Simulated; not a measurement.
# GeO2 (space group P3_121, No. 152)

```yaml
crystal:
  lattice:
    - [5.09349, 0.00000, 0.00000]
    - [-2.54674, 4.41109, 0.00000]
    - [0.00000, 0.00000, 5.76775]
  atoms:
    - { symbol: Ge, position: [0.45565, 0.00000, 0.83333] }
    - { symbol: Ge, position: [0.00000, 0.45565, 0.16667] }
    - { symbol: Ge, position: [0.54435, 0.54435, 0.50000] }
    - { symbol: O, position: [0.39740, 0.29816, 0.74186] }
    - { symbol: O, position: [0.70184, 0.09924, 0.07519] }
    - { symbol: O, position: [0.90076, 0.60260, 0.40853] }
    - { symbol: O, position: [0.09924, 0.70184, 0.92481] }
    - { symbol: O, position: [0.29816, 0.39740, 0.25814] }
    - { symbol: O, position: [0.60260, 0.90076, 0.59147] }
```

The values are results of DFT with PBE, PAW potentials and a 420 eV plane-wave cutoff, no spin-orbit coupling, not measurements. Settings: 8×8×6 k-points, 0.05 eV Fermi–Dirac smearing.

The volume per atom comes out as 14.40 Å³. The density is 4.02 g/cm³ and the band gap is 3.22 eV, indirect, K → Γ. The electron mass comes out as 0.41 mₑ along c, 0.45 mₑ across. The lowest conduction-band minima above the VBM is Γ 3.22 eV. The total energy is -1809.893 eV/atom (σ→0; compares only within this code and set-up).

Masses are band curvatures over ±0.01 Å⁻¹ around the edge. Whether these cells are dynamically stable was not tested.
